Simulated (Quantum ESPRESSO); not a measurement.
**Several settings converged on TaC (Fm-3m, 2 atoms in the cell)**

```yaml
crystal:
  lattice:
    - [0.00000, 2.21885, 2.21885]
    - [2.21885, 0.00000, 2.21885]
    - [2.21885, 2.21885, 0.00000]
  atoms:
    - { symbol: Ta, position: [0.00000, 0.00000, 0.00000] }
    - { symbol: C, position: [0.50000, 0.50000, 0.50000] }
```

Base method: PBEsol, GBRV 1.5 ultrasoft (PBESOL) pseudopotentials (plane waves; Quantum ESPRESSO 7.5).

Base settings: ecutwfc = 40 Ry; ecutrho = 320 Ry; occupations = smearing; smearing = gaussian; degauss = 0.0073499 Ry; potentials = {Ta: ta_pbesol_v1.uspp.F.UPF, C: c_pbesol_v1.2.uspp.F.UPF}; K_POINTS = automatic 13 13 13 0 0 0; conv_thr = 1e-10 Ry; mixing_beta = 0.7.

Core times come from one kind of shared machine, to one figure; runs under 30 s give none.

**Zone-centre phonons against the cutoff**

In this ladder: ph.x.tr2_ph = 1e-14; ph.x.fildyn = dyn.G; dynmat.x.fildyn = dyn.G; dynmat.x.asr = crystal. Moved along: ecutrho.

The mesh stays at the base's, so the ladder's end is converged at best in this setting alone.

Frequencies are those of the unrelaxed cell, without the LO-TO term of polar crystals.

Only quantities that move along the ladder and can be compared are tabulated.

```tsv
ecutwfc	highest zone-centre frequency (cm⁻¹)
20 Ry	551.5
24 Ry	571.4
28 Ry	569.0
34 Ry	569.2
40 Ry	570.0
48 Ry	569.4
60 Ry	569.3
```

Coarsest ecutwfc that holds the highest zone-centre frequency within 10 cm⁻¹ of the last step, with all finer ones: 24 Ry; the step before is off by 18 cm⁻¹.

**Zone-centre phonons against the SCF threshold**

In this ladder: ph.x.tr2_ph = 1e-14; ph.x.fildyn = dyn.G; dynmat.x.fildyn = dyn.G; dynmat.x.asr = crystal.

The mesh stays at the base's, so the ladder's end is converged at best in this setting alone.

Frequencies are those of the unrelaxed cell, without the LO-TO term of polar crystals.

Only quantities that move along the ladder and can be compared are tabulated.

| conv_thr | highest zone-centre frequency (cm⁻¹) | core time / last (rough) |
|---|---|---|
| 7.3e-05 Ry | 583.4 | 1 |
| 7.3e-07 Ry | 571.2 | 1 |
| 7.3e-09 Ry | 570.1 | 1 |
| 7.3e-11 Ry | 570.0 | 1 |
| 7.3e-13 Ry | 570.0 | 1 |

Coarsest conv_thr that holds the highest zone-centre frequency within 2 cm⁻¹ of the last step, with all finer ones: 7.3e-07 Ry; the step before is off by 13 cm⁻¹.

On the base run: the starting cell has typed, rounded lattice constants, without a prior relaxation at this level. Its lattice was rescaled by up to half a per cent. Spin polarisation is off.
